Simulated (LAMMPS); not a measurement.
Size series of Si (diamond structure), shape wire, heated in steps at 2.5e+12 K/s, fast enough to overshoot.

Level of theory: classical MD, pair style sw, file Si.sw (LAMMPS).

```tsv
atoms	melting temperature
150	-
534	about 1540 K (steps of 51 K)
1158	about 1700 K (steps of 51 K)
```

Caution (row 150): the potential energy dips on heating as the particle rearranges, so no melting point is read from it.
